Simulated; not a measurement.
## Mg2Sn: pressure series

The reference is Mg$_{2}$Sn (space group Fm-3m, No. 225; a = 6.7614 Å).

Cell and atoms are relaxed at each pressure.

Computed with DFT with r2SCAN, PAW potentials and a 500 eV plane-wave cutoff, no spin-orbit coupling.

For the base:

The band gap comes out as 0.20 eV.

**Question.** The aim is a band gap between 0.09 eV and 0.14 eV. Which of these changes reaches it?
A) pressure 4.5 GPa
B) pressure 0.9 GPa
C) pressure −2 GPa
D) pressure 9 GPa

**Answer.** C, pressure −2 GPa. It gives 0.11 eV; pressure 0.9 GPa gives 0.23 eV; pressure 9 GPa gives 0.26 eV; pressure 4.5 GPa gives 0.33 eV. Changes not listed may reach it too

Load acts through the strain it causes; cell and atoms are relaxed under it. Stability against distortions was not tested. Competing high-pressure phases were not computed.
